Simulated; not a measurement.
LaAlO$_{3}$ under load (space group Pm-3m), PBEsol with spin-orbit coupling, rigid bands. Condition of this run: hydrostatic pressure -2 GPa (the target of the relaxation). Band gap 3.42 eV, N_c = 2.11e19 cm⁻³ and N_v = 4.47e20 cm⁻³ at 300 K, conductivity masses of 0.574 mₑ (electrons) and 1.57 mₑ (holes). Take k_BT = 0.02585 eV.

### Question
Find the intrinsic carrier density and the intrinsic Fermi level.

### Answer
n_i = √(N_c N_v) exp(−E_g/2k_BT) = 9.71e19 × exp(−66.15) = 1.8e-9 cm⁻³. The level lies (k_BT/2) ln(N_v/N_c) = 39 meV from mid-gap (positive towards the conduction band). Each 0.1 eV added to the gap lowers n_i by a factor of 6.9.

### Question
What thermal injection velocity √(2k_BT/πm) limits a ballistic channel?

### Answer
7.10e6 cm/s for electrons and 4.29e6 cm/s for holes, a ratio of √(m_h/m_e) = 1.65, for dilute carriers.

### Question
A film of it is 5 nm thick. Estimate the confinement energies in an infinite well.

### Answer
ħ²π²/(2m t²) = 0.376 eV·nm²/(m/mₑ × t²) gives 26.2 meV for electrons and 9.58 meV for holes, so the gap would widen to about 3.46 eV. Finite barriers and nonparabolic bands lower this, and with several valleys or bands the heaviest mass along the normal sets the lowest level, not this average.

Rigid bands with the computed gap; masses take one relaxation time for all states.

LaAlO3 under load (space group Pm-3m): a high-temperature phase held by its symmetry.
